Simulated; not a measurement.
**TiO2, response to strain**

The parent structure is TiO$_{2}$ in the anatase structure (space group I4_1/amd, No. 141).

```
TiO2
1.0
   -1.88489     1.88489     4.77584
    1.88489    -1.88489     4.77584
    1.88489     1.88489    -4.77584
Ti O
2 4
Cartesian
  0.00000   1.88489   2.38792
  0.00000   0.00000   0.00000
  0.00000   1.88489   0.40568
  0.00000   0.00000   7.56943
  0.00000   0.00000   1.98224
  0.00000   1.88489   4.37016
```

Cartesian axes are those of the cell as printed.

Strains are applied to the cell and any free atomic positions relax; under biaxial strain the out-of-plane vector relaxes too.

Level of theory: DFT with PBEsol, PAW potentials and a 420 eV plane-wave cutoff, no SOC.

Notes on the quantities. energy relative to the base: free energy F.

| change | shortest interatomic distance | out-of-plane strain | smallest direct gap | energy relative to the base |
|---|---|---|---|---|
| base | 1.928 Å | – | 2.44 eV | 0 meV/atom |
| biaxial strain +0.60 %, plane normal [001], relaxed out of plane | … | -0.89 % | 2.41 eV | +0.7 meV/atom |
| biaxial strain +1.20 %, plane normal [001], relaxed out of plane | 1.944 Å | -1.74 % | 2.37 eV | +2.9 meV/atom |
| biaxial strain +1.80 %, plane normal [001], relaxed out of plane | 1.953 Å | -2.52 % | 2.35 eV | +6.6 meV/atom |
| biaxial strain +2.40 %, plane normal [001], relaxed out of plane | 1.957 Å | -3.24 % | 2.32 eV | +12 meV/atom |
| biaxial strain +3.00 %, plane normal [001], relaxed out of plane | … | -3.91 % | 2.30 eV | … |

Up to +1.80 % strain the shortest distance is that of the four Ti–O bonds lying close to the strained plane; from +2.40 % on it is that of the two Ti–O bonds along [001].

Task: Estimate the withheld entries from the structure and the trends.

Result: 
- biaxial strain +0.60 %, plane normal [001], relaxed out of plane, shortest interatomic distance: 1.936 Å
- biaxial strain +3.00 %, plane normal [001], relaxed out of plane, shortest interatomic distance: 1.951 Å
- biaxial strain +3.00 %, plane normal [001], relaxed out of plane, energy relative to the base: +18 meV/atom

No phonon test of stability was made. All final runs are without spin polarisation.
